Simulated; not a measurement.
Results of revPBE (plane waves, PAW) for AlB2-type TiB2.

Settings: plane-wave cutoff 520 eV, 24×24×20 k mesh (along the axes of the cell as run), Fermi–Dirac smearing 0.053 eV (set by the program), no spin polarisation, scalar-relativistic PAW data made under PBE.

Computed at the level's own relaxed cell.

```xyz
3
Lattice="3.0449 0.0000 0.0000 -1.5224 2.6369 0.0000 0.0000 0.0000 3.2414" Properties=species:S:1:pos:R:3 pbc="T T T"
Ti     0.0000     0.0000     0.0000
B      1.5224     0.8790     1.6207
B      0.0000     1.7580     1.6207
```

### Question
Give the elastic tensor (Voigt notation, GPa, ions relaxed, in the Cartesian axes of the cell as printed).

### Answer

```
  633.2    65.1    96.6     0.0     0.0     0.0
   65.1   633.2    96.6     0.0     0.0     0.0
   96.6    96.6   437.6     0.0     0.0     0.0
    0.0     0.0     0.0   249.0     0.0     0.0
    0.0     0.0     0.0     0.0   249.0     0.0
    0.0     0.0     0.0     0.0     0.0   284.0
```

Measured, for comparison: elastic constant C11 660 GPa, elastic constant C12 48 GPa, elastic constant C44 260 GPa, elastic constant C33 432 GPa, elastic constant C13 93 GPa (temperature not stated, no zero-point or thermal correction; as tabulated in Liu et al. (2023), arXiv:2002.00005). Computed (rounded) less measured: elastic constant C11 -4 %, elastic constant C12 +36 %, elastic constant C44 -4 %, elastic constant C33 +1 %, elastic constant C13 +4 %. A static lattice is as a rule a little smaller and stiffer than an uncorrected measurement, which narrows the difference in the elastic constant C33, elastic constant C13 and would widen misses of the other sign.

The computed numbers hold no vibrational or temperature effects.

The program is a quantum-chemistry and plane-wave code.
